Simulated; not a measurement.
Cost and result by functional for the adsorption energy of H on monolayer 1H WS2, one in a 3x3 cell, started at the site 'bridge S-S (span 3.2 Å)', in the program (plane waves, PAW). Single points on the PBE structure, on one kind of machine; costs are rough ratios of the slab run's core time (references not counted) to the cheapest single point. r2SCAN's cost holds its higher cutoff (500 against 420 eV). Differences are taken against r2SCAN for comparison alone: no measured value is at hand, so the table doesn't rank accuracy. The points keep PBE's geometry, so the relaxation of a polaron and the settling of charge on one site are left out.

Host crystal: monolayer 1H WS2, with a band gap (PBE, scalar-relativistic without spin-orbit coupling).

Model: 28-atom slab, 2x2x1 mesh, Fermi-Dirac 0.01 eV, dipole correction, 1 atoms held, the rest relaxed; no symmetry held; spin-polarised, ending with about 1.0 μB a cell; orders that need a larger cell were not tried, no spin-orbit, no U, no dispersion correction. At the end it is bonded to 2 S. In PBE it is, or lies within 0.03 eV of, the lowest of the starts that converged. These notes are the PBE run's. r2SCAN: The program's check for a lower electronic state was not made. Adsorption energies are against ½ H2(g). A negative adsorption energy means that the adsorbate is more stable on the surface than in its reference.

```csv
functional,relative cost,adsorption energy (eV),less r2SCAN (eV)
RPBE,1,2.29,0.03
r2SCAN,2,2.26,0.00
PBE (the relaxed run's value),–,2.14,-0.12
```

The values span 0.15 eV, while the single points' costs differ by a factor of roughly 2. Differences are of unrounded values.

The program is a code for electronic structure.
